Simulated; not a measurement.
H2S on monolayer 1H WS2, one in a 3x3 cell, energies for each (79.2 Å²). Energies are against H2S(g), without zero-point or thermal terms; each row is named by its start.

Host crystal: monolayer 1H WS2, with a band gap (PBE, scalar-relativistic without spin-orbit coupling).

Method: PBE with D3(BJ) dispersion (plane waves to 420 eV, PAW).

Slab: 30 atoms; k 2x2x1, smearing 0.01 eV, dipole-corrected; 1 atoms held, the rest relaxed; each run with such symmetry as its start has; no spin, no spin-orbit, no U.

A negative adsorption energy means that the adsorbate is more stable on the surface than in its reference. Starts that drift may end in the same place. Heights count from the host atoms within 0.3 Å of the top one.

| starting site | E_ads (eV) | height (Å) | nearest host atom (Å) | bonded to | change of the vacuum step (eV) | lateral drift (Å) |
|---|---|---|---|---|---|---|
| top S | -0.21 | 3.43 | S 3.74 | none within bonding distance | 0.34 | 1.5 |
| over W at depth 1.6 Å | -0.22 | 3.35 | S 3.80 | none within bonding distance | 0.18 | 0.1 |
| hollow S-S-S | -0.22 | 3.25 | S 3.72 | none within bonding distance | 0.11 | 0.0 |
| bridge S-S (span 3.2 Å) | -0.22 | 3.30 | S 3.69 | none within bonding distance | 0.14 | 0.5 |
